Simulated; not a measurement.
**SnS2, response to strain**

The reference is SnS$_{2}$ in the CdI2 type structure (space group P-3m1, No. 164; a = 3.661 Å, c = 5.964 Å; layered, stacked along the Cartesian z axis). Axes: x lies along a and z along c of the hexagonal cell.

Strains are applied to the cell and any free atomic positions relax; under biaxial strain the out-of-plane vector relaxes too; under stress the whole cell relaxes.

Level of theory: plane-wave PAW DFT at the r2SCAN+rVV10 level (unnamed code 500 eV), no spin-orbit coupling.

Notes on the quantities. energy relative to the base: free energy F; pressure: mean of the normal stresses, compression positive.

```json
[
 {"variant": "base", "gap character": "indirect, Γ → L–M (33 % along)", "energy relative to the base": "0 meV/atom", "band gap": "1.76 eV", "space group": "P-3m1 (No. 164)", "pressure": "0.0 kbar"},
 {"variant": "biaxial strain −3.86 %, plane normal [001], relaxed out of plane", "gap character": "indirect, k = (0, 0.100, 0.167) in the run's primitive reciprocal basis → L–M (17 % along)", "energy relative to the base": "–", "band gap": "1.69 eV", "space group": "P-3m1 (No. 164)", "pressure": "49.4 kbar"},
 {"variant": "biaxial strain −3.59 %, plane normal [001], relaxed out of plane", "gap character": "indirect, k = (0, 0.100, 0.167) in the run's primitive reciprocal basis → L–M (17 % along)", "energy relative to the base": "–", "band gap": "1.71 eV", "space group": "P-3m1 (No. 164)", "pressure": "45.4 kbar"},
 {"variant": "isotropic strain −2.12 %", "gap character": "indirect, K–Γ (73 % along) → L–M (33 % along)", "energy relative to the base": "+15 meV/atom", "band gap": "1.78 eV", "space group": "P-3m1 (No. 164)", "pressure": "34.5 kbar"},
 {"variant": "uniaxial strain ε_xx = −0.84 %", "gap character": "indirect, k = (0.100, 0.100, 0) in the run's primitive reciprocal basis → k = (-1/2, 0, 1/3) in the run's primitive reciprocal basis", "energy relative to the base": "+0.7 meV/atom", "band gap": "1.76 eV", "space group": "C2/m (No. 12)", "pressure": "5.3 kbar"},
 {"variant": "uniaxial strain ε_yy = −1.62 %", "gap character": "indirect, Γ–C (27 % along) → k = (0, -1/2, 1/3) in the run's primitive reciprocal basis", "energy relative to the base": "+2.6 meV/atom", "band gap": "1.71 eV", "space group": "C2/m (No. 12)", "pressure": "10.5 kbar"},
 {"variant": "uniaxial strain ε_zz = +3.14 %", "gap character": "indirect, k = (0, 0.200, -0.167) in the run's primitive reciprocal basis → L–M (33 % along)", "energy relative to the base": "+1.7 meV/atom", "band gap": "1.87 eV", "space group": "P-3m1 (No. 164)", "pressure": "-4.0 kbar"},
 {"variant": "uniaxial stress, 2 GPa tension along x", "gap character": "indirect, Γ–C (20 % along) → k = (0, -1/2, 1/3) in the run's primitive reciprocal basis", "energy relative to the base": "+2.5 meV/atom", "band gap": "1.58 eV", "space group": "C2/m (No. 12)", "pressure": "–"},
 {"variant": "uniaxial stress, 8 GPa tension along x", "gap character": "indirect, Γ → k = (0, -1/2, 0.167) in the run's primitive reciprocal basis", "energy relative to the base": "+60 meV/atom", "band gap": "0.80 eV", "space group": "C2/m (No. 12)", "pressure": "–"},
 {"variant": "tensor shear ε_xy = +3.91 %", "gap character": "indirect, k = (0.200, 0, 0.167) in the run's primitive reciprocal basis → k = (-1/2, -1/2, 1/3) in the run's primitive reciprocal basis", "energy relative to the base": "+22 meV/atom", "band gap": "1.36 eV", "space group": "P-1 (No. 2)", "pressure": "3.2 kbar"}
]
```

Stability under load was not tested beyond the relaxation. k-point labels follow each cell's own Brillouin zone.
